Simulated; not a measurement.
## Fe2O3 under a change: pressure 100 GPa

Consider Fe2O3 in the corundum structure (space group R-3c, No. 167; a = 4.774 Å, c = 13.312 Å (hexagonal axes); ferromagnetic, low-spin).

It is then changed as follows: cell and atoms relaxed at a pressure of 100 GPa.

Computed with PBE (plane waves to 420 eV, PAW, no spin-orbit coupling), earlier PAW set. Γ-centred 12×12×12 mesh, Fermi–Dirac width 0.05 eV.

- Volume per atom = 6.95 Å³ (base 8.76 Å³)
- Density = 7.63 g/cm³ (base 6.06 g/cm³)
- Lattice parameter a = 4.389 Å (base 4.774 Å)
- c/a ratio = 2.846 (base 2.789)
- Enthalpy H = E + PV relative to the base's energy = +4.79 eV/atom
- Band gap = zero (base zero)
- Magnetic state = ferromagnetic (base ferromagnetic)
- Largest site moment = 0.80 μB (base 0.86 μB)

Final structure:

```
CELL_PARAMETERS angstrom
      2.19466     1.26709     4.16425
     -2.19466     1.26709     4.16425
      0.00000    -2.53418     4.16425
ATOMIC_POSITIONS crystal
  Fe 0.34369 0.34369 0.34369
  Fe 0.15631 0.15631 0.15631
  Fe 0.65631 0.65631 0.65631
  Fe 0.84369 0.84369 0.84369
  O  0.57231 0.92769 0.25000
  O  0.25000 0.57231 0.92769
  O  0.92769 0.25000 0.57231
  O  0.42769 0.07231 0.75000
  O  0.75000 0.42769 0.07231
  O  0.07231 0.75000 0.42769
```

Load acts through the strain it causes; cell and atoms are relaxed under it. Stability against distortions was not tested. No other phases were tried under pressure. No Hubbard U is applied and both runs are in a low-spin ferromagnetic state, which is not the ground state of real Fe2O3 at ambient pressure. The cell could hold the antiferromagnetic order, but the values here are for the ferromagnetic one. In its common phase, real Fe2O3 at ambient pressure is a high-spin antiferromagnetic insulator at low temperature, with much larger iron moments and a larger volume than the base here. The volume change above therefore leaves out the collapse from high to low spin that real Fe2O3 undergoes under pressure.

The program is a code for electronic structure.
